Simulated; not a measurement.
Subject: the formation energy of Ga3Ge13 (Imm2) from the elements. Reaction: 3 Ga (Cmce) + 13 Ge (diamond) → Ga3Ge13 (Imm2). A negative value means that the right-hand side lies lower. The value is per atom of the solid.

Ga3Ge13 (Imm2), 16 atoms in the cell; a hypothetical ordered cell with Ga on sites of the diamond lattice of Ge, relaxed, k-point mesh 6×6×6 on the run's own vectors.
Ga3Ge13 is taken in the orthorhombic space group Imm2 (No. 44), Pearson symbol oI32. Lattice parameters: a = 8.037 Å, b = 8.195 Å, c = 11.696 Å, α = β = γ = 90.00°. Ge1 on 8e is coordinated by 3 Ge at 2.487–2.502 Å and 1 Ga at 2.498 Å (tetrahedral). Ga1 on 4c sees 4 Ge at 2.498–2.525 Å (tetrahedral). Ge2 on 2b is surrounded by 2 Ge at 2.490 Å and 2 Ga at 2.519 Å (tetrahedral). Ge3 on 4d sees 4 Ge at 2.490–2.531 Å (tetrahedral). Ge4 on 2a is surrounded by 2 Ge at 2.479 Å and 2 Ga at 2.525 Å (tetrahedral). Ge5 on 4d sees 3 Ge at 2.479–2.487 Å and 1 Ga at 2.499 Å (tetrahedral). Ge6 on 4c is surrounded by 3 Ge at 2.491–2.514 Å and 1 Ga at 2.505 Å (tetrahedral). Ge7 on 2a sees 4 Ge at 2.514–2.531 Å (tetrahedral). 1 further independent sites are not listed. (Neighbours: up to the widest gap in distance over summed covalent radii, below 1.35, at either atom; cation-cation and far metal-metal contacts left out.)
(The calculation used a cell of 16 atoms; values per cell refer to that cell.)

Ga (Cmce), 4 atoms in the cell, k-point mesh 16×16×14 on the run's own vectors. Conventional cell: a = 4.5914 Å, b = 7.7352 Å, c = 4.5770 Å, α = 90.00°, β = 90.00°, γ = 90.00°.

Ge (diamond, Fd-3m), 2 atoms in the cell, k-point mesh 10×10×10 on the run's own vectors. Conventional cell: a = b = c = 5.7599 Å, α = β = γ = 90.00°.

Computed with an electronic-structure code (plane waves, PAW), the program's default PAW set, cutoff 420 eV. The structures are at rest with PBE. Neutral cells; Fermi-Dirac smearing of at most 0.10 eV in the solids, energies taken to zero width. A dispersion term (D3(BJ), or D4 for r2SCAN) was computed beside these levels and is taken off wherever the name lacks it. No zero-point or thermal terms. The structures are the rest points that the relaxations reached, not proven lowest.

Task: What is the computed value (PBE)?

Result: 0.05 eV/atom, for 3 Ga (Cmce) + 13 Ge (diamond) → Ga3Ge13 (Imm2).

The program is an electronic-structure code.
